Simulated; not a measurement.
Slip on pyramidal I {10-11} along 1/3<11-20> across hcp crystals

Computed with PBE (plane waves to 420 eV, PAW).

Tilted periodic cells with one fault, atoms relaxed along the normal alone, height of the stack held; peaks read from 12 points a line. Pyramidal I planes are spaced by wide and narrow gaps in turn: Os is cut in the narrow one, the other metals in the wide one, so the Os value is for a different fault and doesn't compare directly.

Scalar-relativistic, no spin-orbit coupling.

```
material                            highest fault energy (J/m²)
----------------------------------  ---------------------------
Hf (hcp), cut in the gap of 2.03 Å                   (withheld)
Os (hcp), cut in the gap of 0.35 Å                         2.28
Mg (hcp), cut in the gap of 2.04 Å                         0.32
Be (hcp), cut in the gap of 1.43 Å                         1.68
Sc (hcp), cut in the gap of 2.09 Å                         0.53
Y (hcp), cut in the gap of 2.31 Å                          0.44
Zr (hcp), cut in the gap of 2.05 Å                   (withheld)
```

Problem. Some entries are withheld; supply them.

Solution. 
- Hf (hcp), cut in the gap of 2.03 Å, highest fault energy (J/m²): 0.87
- Zr (hcp), cut in the gap of 2.05 Å, highest fault energy (J/m²): 0.65
